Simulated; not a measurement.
Take CdTe in the zinc blende structure (space group F-43m, No. 216; a = 6.6186 Å) as the base. Axes: x, y, z lie along the cube axes.

(Cell as relaxed with PBE.)

Levels (PAW, earlier PAW set): PBE (420 eV, scalar-relativistic without spin-orbit coupling); r2SCAN (500 eV, no spin-orbit coupling).

Each level relaxes its own structure.

```json
[
 {"base": "volume per atom", "PBE": "36.24 Å³", "r2SCAN": "35.26 Å³"},
 {"base": "lattice parameter a", "PBE": "6.619 Å", "r2SCAN": "6.558 Å"},
 {"base": "band gap", "PBE": "0.58 eV", "r2SCAN": "1.16 eV"}
]
```

One thing is altered: biaxial strain −4.00 %, plane normal [111], relaxed out of plane (Cartesian); in-plane vectors clamped, the third vector and the atoms free.

| quantity | PBE | r2SCAN |
|---|---|---|
| band gap | 0.53 eV | 1.07 eV |
| ratio −ε⊥/ε∥ | 0.80 | 0.84 |
| shift of the gap caused by the change | -0.05 eV | -0.09 eV |
| electron mass (principal values) | 0.058, 0.058, 0.061 mₑ (at Γ) | 0.081, 0.10, 0.10 mₑ (at Γ) |
| pressure (mean of the normal stresses, compression positive) | 18.8 kbar | 20.6 kbar |

PBE's band gap lies 0.54 eV below r2SCAN's; PBE's ratio −ε⊥/ε∥ lies 0.04 below r2SCAN's; PBE's shift of the gap caused by the change lies 0.04 eV above r2SCAN's; PBE's pressure lies 1.8 kbar below r2SCAN's. Neither level is exact; r2SCAN is the comparison here, not a measurement.

With Te present, leaving out spin-orbit coupling can change the band edges. Effective masses come from finite differences of ±0.01 Å⁻¹. No phonon test of stability was made.
